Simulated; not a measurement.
**C (model structure, Fd-3m, No. 227, 2 atoms in the cell): smallest direct gap on the k points sampled by level of theory**

No measured value is used here.

```
level (code)          value (eV)  cell (Å³/atom)
--------------------  ----------  --------------
LDA                5.63            5.51
PBE                5.59            5.70
PBEsol             5.57            5.61
PBE-D3(BJ)         5.62            5.63
r²SCAN             5.90            5.64
HSE06              7.01            5.61
G0W0@PBEsol        7.44            5.61
```

At these levels the smallest gap is indirect and lower: LDA 4.18, PBE 4.13, PBEsol 4.04, PBE-D3(BJ) 4.16, r²SCAN 4.36, HSE06 5.32, G0W0@PBEsol 5.62 eV. Computed values are for a static lattice.  G0W0@PBEsol: the correction to the complete basis was taken at k points off the band edges. Values are at the level's own relaxed cell; HSE06 at the PBEsol cell; G0W0@PBEsol at the PBEsol cell. Cutoffs and k meshes differ between the levels. The program's density-functional and Hartree–Fock values are scalar-relativistic unless marked +SOC, with PAW data made under PBE.

A model structure was made by putting elements into a prototype or built by hand; here it ended with the formula and space group of a phase in our tables.

The program is a code for electronic structure.
